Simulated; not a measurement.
Consider InAs in the zinc blende structure (space group F-43m, No. 216; a = 6.087 Å).

The other end (x = 1) is AgAs in the zinc blende structure (space group F-43m, No. 216; a hypothetical phase, not in the database extracts checked): 23.91 Å³/atom, gap zero; this end may not be an ambient phase.

Method: PBEsol (PAW; 420 eV plane waves; without spin-orbit coupling), earlier PAW set.

Modification: Ag replaces 75.0 % of the In, ordered in a cell of 8 atoms (starting symmetry Pmm2) and fully relaxed.

Starting cell:

```yaml
crystal:
  lattice:
    - [0.00000, -2.92338, -2.92338]
    - [-5.84675, 0.00000, 0.00000]
    - [0.00000, 5.84675, -5.84675]
  atoms:
    - { symbol: As, position: [0.50000, 0.25000, 0.00000] }
    - { symbol: As, position: [0.00000, 0.75000, 0.75000] }
    - { symbol: As, position: [0.50000, 0.25000, 0.50000] }
    - { symbol: As, position: [0.00000, 0.75000, 0.25000] }
    - { symbol: Ag, position: [0.00000, 0.00000, 0.00000] }
    - { symbol: Ag, position: [0.50000, 0.50000, 0.75000] }
    - { symbol: Ag, position: [0.00000, 0.00000, 0.50000] }
    - { symbol: In, position: [0.50000, 0.50000, 0.25000] }
```

Problem. What does the calculation give for the deviation of the volume from the linear after the change?

Solution. The deviation of the volume from the linear (Vegard-type) interpolation is -8.9 %. This is not bowing within an intact zinc blende network: in the relaxation some As atoms pair up, with As–As bonds of 2.447 Å, and the cell collapses into a denser structure.

Problem. Estimate the effect on the mean first-shell distances.

Solution. The mean first-shell distances comes out as In–As 2.723 Å (end compound 2.636 Å), Ag–As 2.601 Å (end compound 2.495 Å).

These are small ordered cells, not random alloys; other orderings at the same x differ. No phonon test of stability was made. All final runs are without spin polarisation. A zero or small gap of InAs can be the functional's error rather than a property of the material.
